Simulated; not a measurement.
## KI: energy against strain

KI (rock salt, Fm-3m, 46.315 Å³/atom at rest, cube axes along x, y and z) under a strain ε along a cube axis (axis z), the other axes held. PBE in a plane-wave DFT program (PAW, default set), 420 eV, 8×8×8 Γ-centred mesh, Fermi-Dirac smearing 0.05 eV; ions are relaxed within the symmetry of each cell.

Here s stands for strain and y for E less E0.

```csv
strain (%),E less E0 (meV/atom)
-1.50,0.84
-1.00,0.36
-0.50,0.09
0.00,0.00
0.50,0.09
1.00,0.33
1.50,0.73
3.00,?
```

Problem. Fit y against s with a parabola, and predict the withheld value at s = 3.00.

Solution. Least squares gives y = 0.000 - 0.0279·s + 0.3481·s². Residuals (row less fit): 0.015, -0.016, -0.011, 0.000, 0.017, 0.010, -0.011; standard error 0.017 (degrees of freedom: 4). Twice the quadratic coefficient over the volume, 2 × 0.3481 meV × 10⁴ × 0.1602 / 46.315 Å³, is the elastic constant C11 = 24 ± 0.5 GPa. At the withheld row, y = 0.000 - 0.0279 × 3.0 + 0.3481 × 3.0² = 3.049 meV/atom. The calculation gives 2.72 meV/atom, 0.329 meV/atom below the prediction (12.1 % of the range of y in the table). The row lies outside the fitted rows, so this is an extrapolation. From the scatter of the fitted rows alone, a prediction at this place has a standard error of 0.064 meV/atom, so the miss is 5.1 times that.

One order more, fitted to all 13 runs of the series, follows each within 0.01, so the miss is the next term of a smooth law. Rows are the converged runs of the series near zero and its far end; series whose fitted rows scatter by over a few per cent of the range, as at a crossing or softening among them, aren't shown in this form. Most that stay on the fit to the last digits aren't either.
